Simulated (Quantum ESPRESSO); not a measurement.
## A series of runs on ScCo₂ (Fd-3m, 6 atoms in the cell)

```yaml
crystal:
  lattice:
    - [0.00000, 3.44500, 3.44500]
    - [3.44500, 0.00000, 3.44500]
    - [3.44500, 3.44500, 0.00000]
  atoms:
    - { symbol: Sc, position: [0.00000, 0.00000, 0.00000] }
    - { symbol: Sc, position: [0.25000, 0.25000, 0.25000] }
    - { symbol: Co, position: [0.62500, 0.62500, 0.62500], spin: 3.0 }
    - { symbol: Co, position: [0.12500, 0.62500, 0.62500], spin: 3.0 }
    - { symbol: Co, position: [0.62500, 0.62500, 0.12500], spin: 3.0 }
    - { symbol: Co, position: [0.62500, 0.12500, 0.62500], spin: 3.0 }
```
(The spins are starting values, not results.)

Base run A: LDA (PZ), GBRV 1.5 ultrasoft (LDA) pseudopotentials in Quantum ESPRESSO 7.5, self-consistent single point.

Its settings: ecutwfc = 50 Ry; ecutrho = 400 Ry; occupations = smearing; smearing = marzari-vanderbilt; degauss = 0.019992 Ry; nspin = 2; potentials = {Sc: sc_lda_v1.uspp.F.UPF, Co: co_lda_v1.2.uspp.F.UPF}; K_POINTS = automatic 6 6 6 0 0 0; conv_thr = 1e-10 Ry; mixing_beta = 0.3.

The starting cell comes from a database of published, mostly measured structures (it also holds non-ambient and calculated ones), without a prior relaxation at this level. The magnetic order is the one reached from the typed start; others were not searched systematically. In the base run, with a pressure of about -13 GPa the cell is away from its equilibrium volume at this level.

ΔF is the free energy per atom less that of run A. A dash stands where there is no value to compare (another energy zero or no entropy term, no result, no spin, no clean gap, or a mesh too coarse for one). 

Run A gave: pressure (GPa) -12.70; size of the net moment (μB/atom) 0.60.

Runs:
- B: nspin: 2 → default
- C: parallel starting moments (0 0 0.15 0.15 0.15 0.15 μB)
- D: parallel starting moments (0 0 0.75 0.75 0.75 0.75 μB)
- E: parallel starting moments (0 0 4.5 4.5 4.5 4.5 μB)

Problem. Which run or runs end lowest in free energy at this smearing and k-mesh?

Solution. Lowest: runs A, D, E, 11.9 meV/atom below the next (run B). Site moments there: Sc -0.21, Sc -0.21, Co 1.10, Co 1.10, Co 1.10, Co 1.10 μB. States that were not tried could lie lower. This order rests on the smearing term: by internal energy, the non-magnetic state lies lower (-18805.036 against -18804.997 eV per cell). So these runs don't settle which state is the ground state; that needs a smaller smearing and a denser k-mesh. Real ScCo₂ is a paramagnet.

Runs C lost their moments and ended non-magnetic.

| run | ΔF (meV/atom) | pressure (GPa) | size of the net moment (μB/atom) |
|---|---|---|---|
| A | 0.00 | -12.70 | 0.60 |
| B | 11.9 | -16.43 | – |
| C | 11.9 | -16.43 | 0.00 |
| D | 0.00 | -12.70 | 0.60 |
| E | 0.00 | -12.70 | 0.60 |
